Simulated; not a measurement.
Start from a 16-atom supercell of BeO in the wurtzite structure (space group P6_3mc, No. 186; a = 2.690 Å, c = 4.370 Å) at its relaxed geometry.

Computed with r2SCAN (plane waves to 500 eV, PAW, no spin-orbit coupling).

Base values:

```
Property    Value
--------  -------
Pressure  0.0 GPa
```

It is then changed as follows: a neutral Ho on a Be site, atoms relaxed at fixed cell, starting from a slightly rattled geometry.

**Question.** What happens to the pressure?

**Answer.** The pressure goes from zero to 44.8 GPa.

**Question.** How does this affect the largest displacement of a host atom from its site in the perfect cell?

**Answer.** The largest displacement of a host atom from its site in the perfect cell is 0.59 Å.

**Question.** What does the calculation give for the shift of the substituted atom off its lattice site after the change?

**Answer.** The shift of the substituted atom off its lattice site is 0.21 Å.

Other magnetic orders, which the real material may have, were not ruled out. Open 4f shells without U are poorly described, and the f state was not checked. In so small a cell the defect repeats every few ångströms: this is an ordered compound, not a dilute defect. No Hubbard U is applied, and correlation can decide whether such a compound is a metal. The defect cell is spin-polarised and ends with 3.0 μB.

The program is an electronic-structure code.
